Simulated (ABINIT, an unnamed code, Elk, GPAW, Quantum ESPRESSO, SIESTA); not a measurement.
One structure in several programs: Na₂S (Fm-3m, 3 atoms in the cell)

Self-consistent single point.

```xyz
3
Lattice="0.0000 3.3321 3.3321 3.3321 0.0000 3.3321 3.3321 3.3321 0.0000" Properties=species:S:1:pos:R:3 pbc="T T T"
Na     1.6661     1.6661     1.6661
Na     4.9982     4.9982     4.9982
S      0.0000     0.0000     0.0000
```

Shared settings, as the unnamed code writes them: kpoints.mp_grid.grid = 7 7 7; scf.occupations.method = fermi_dirac; scf.occupations.width = 0.02 eV. Potentials and cutoffs stand in the table.

```json
[
 {"code": "GPAW", "model": "PBE, GPAW PAW datasets PBE (gpaw-data 1.0.1)", "pressure (GPa)": "-1.15", "gap on the mesh (eV)": "2.316", "cutoff": "800 eV"},
 {"code": "Elk", "model": "PBE, all-electron FP-LAPW, Elk's shipped species files, APW+lo basis with extra local orbitals", "pressure (GPa)": "–", "gap on the mesh (eV)": "2.303", "cutoff": "rgkmax 8"},
 {"code": "SIESTA", "model": "GGA PBE, numerical atomic orbitals DZP, PseudoDojo PBE standard norm-conserving potentials (rewritten from UPF to PSML)", "pressure (GPa)": "-1.86", "gap on the mesh (eV)": "2.298", "cutoff": "grid 400 Ry"},
 {"code": "ABINIT", "model": "PBE, norm-conserving pseudopotentials (PseudoDojo nc-sr-05 PBE standard)", "pressure (GPa)": "-1.09", "gap on the mesh (eV)": "2.306", "cutoff": "44 Ha"},
 {"code": "unnamed code", "model": "PBE, default PAW files", "pressure (GPa)": "-1.12", "gap on the mesh (eV)": "2.309", "cutoff": "default"},
 {"code": "Quantum ESPRESSO", "model": "PBE, GBRV 1.5 ultrasoft (PBE) pseudopotentials", "pressure (GPa)": "-1.02", "gap on the mesh (eV)": "2.307", "cutoff": "40 Ry"}
]
```

A dash marks a value that a program does not give, or that is left out as unsure.

Gaps are read on the mesh.

The spread over the programs that give each value: pressure within 0.84 GPa; gap on the mesh within 0.018 eV.

SIESTA uses small atom-centred bases, whose incompleteness enters pressures, forces and empty levels differently from a plane-wave cutoff. Elk treats all electrons, but the usual bases taken here (sphere radii, linearisation, local orbitals, empty states) were not tested for convergence, so the values are no reference for the others. The unnamed code's pressure is given at a fixed set of plane waves, as the other plane-wave codes print theirs.

On the base mesh (6 6 6) the same programs gave: the unnamed code pressure -1.12 GPa, gap on the mesh 2.308 eV; Quantum ESPRESSO pressure -1.02 GPa, gap on the mesh 2.307 eV; ABINIT pressure -1.09 GPa, gap on the mesh 2.306 eV; GPAW pressure -1.15 GPa, gap on the mesh 2.316 eV; Elk gap on the mesh 2.303 eV; SIESTA pressure -1.85 GPa, gap on the mesh 2.298 eV.

The starting cell has typed, rounded lattice constants, without a prior relaxation at this level. Its lattice was rescaled by a random factor within 2.5 % of one.

Left out of this page: CP2K (on another mesh).

Keys are those of the unnamed code.
